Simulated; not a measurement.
Consider MgSnO$_{3}$ in the cubic perovskite structure (space group Pm-3m, No. 221; a = 3.987 Å; a hypothetical phase, not in the database extracts checked).

One thing is altered: a hydrostatic pressure of 0.7 GPa.

Levels (PAW): PBEsol (420 eV, without spin-orbit coupling); PBEsol+SOC (420 eV, noncollinear with spin-orbit coupling).

The geometry is relaxed with PBEsol.

```
Property                       Result
--------------------  ---------------
PBEsol band gap               0.99 eV
PBEsol gap character  indirect, R → Γ
```

### Question
What hole masses does PBEsol+SOC give along [100], and does it change the band gap or the gap character?

### Answer
The hole mass (degenerate bands, along [100]) amounts to 0.81, 2.3 mₑ (at R); the band gap stays 0.99 eV; the gap character stays indirect, R → Γ.

Single points use the geometry relaxed with PBEsol. The spin-orbit shifts are approximate. Load acts through the strain it causes; cell and atoms are relaxed under it. Masses are band curvatures over ±0.01 Å⁻¹ around the edge. Whether these cells are dynamically stable was not tested. Many cubic perovskites are stable only at high temperature; tilts and polar distortions were not tested.
